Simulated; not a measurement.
Calculation: PBE (plane waves to 420 eV, PAW).

Electrostatic potential energy of an electron, averaged over planes parallel to the surface, in eV from the Fermi level, for H on the 1x1 (111) surface of fcc Ir, one in a 2x1 cell, started at the site 'hollow Ir-Ir-Ir over Ir at depth 4.4 Å':

(z (Å), V (eV)): (5.49, 5.47); (5.78, 5.47); (6.07, 5.47); (6.36, 5.47); (6.64, 5.46); (6.93, 5.43); (7.22, 5.38); (7.51, 5.27); (7.80, 5.03); (8.09, 4.48); (8.38, 3.28); (8.67, 0.59); (8.96, -6.11); (9.24, -15.72); (9.53, -22.67); (9.82, -23.39); (10.11, -17.57); (10.40, -8.47); (10.69, -2.36); (10.98, -3.41); (11.27, -11.10); (11.56, -19.88); (11.84, -24.34); (12.13, -22.14); (12.42, -14.44); (12.71, -5.58); (13.00, -2.03); (13.29, -5.61); (13.58, -14.47); (13.87, -22.13); (14.16, -24.28); (14.44, -19.75); (14.73, -10.93); (15.02, -3.24); (15.31, -1.98); (15.60, -7.64); (15.89, -16.87); (16.18, -23.27); (16.47, -23.33); (16.76, -17.09); (17.04, -8.23); (17.33, -2.08); (17.62, 1.69); (17.91, 3.75); (18.20, 4.57); (18.49, 4.92); (18.78, 5.07); (19.07, 5.13); (19.36, 5.16); (19.64, 5.17); (19.93, 5.18); (20.22, 5.18); (20.51, 5.18); (20.80, 5.18); (21.09, 5.18); (21.38, 5.18); (21.67, 5.18)

Model: 9-atom slab, 6.6 Å thick at the start under the adsorbate (thin: gaps and levels are the slab's own), 6x12x1 mesh, Fermi-Dirac 0.1 eV, dipole correction, 4 atoms held, the rest relaxed; symmetry of the start imposed; no spin, no spin-orbit, no U, no dispersion correction. At the end it is bonded to 3 Ir. In PBE this state lies 0.04 eV over the lowest of the starts that converged ('top Ir').

The vacuum level lies 5.18 eV above the Fermi level over the top face and 5.48 eV above it under the bottom face.
